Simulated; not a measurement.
Base system: C in the diamond structure (space group Fd-3m, No. 227; a = 3.554 Å).

Perturbation: full substitution C → Ge, then cell and atoms are relaxed.

Levels (PAW): PBEsol (420 eV, scalar-relativistic without spin-orbit coupling); r2SCAN (500 eV, scalar-relativistic without spin-orbit coupling).

The geometry is relaxed with PBEsol.

```
Item              Result
---------------  -------
PBEsol band gap     zero
PBEsol pressure  0.0 GPa
```

### Question
Predict the band gap and pressure from r2SCAN.

### Answer
The band gap becomes 0.35 eV (PBEsol: zero); the pressure remains 0.0 GPa.

Single points use the geometry relaxed with PBEsol. Their cutoffs differ, which shifts pressures a little. No phonon test of stability was made. A zero or small gap of Ge can be the functional's error rather than a property of the material.
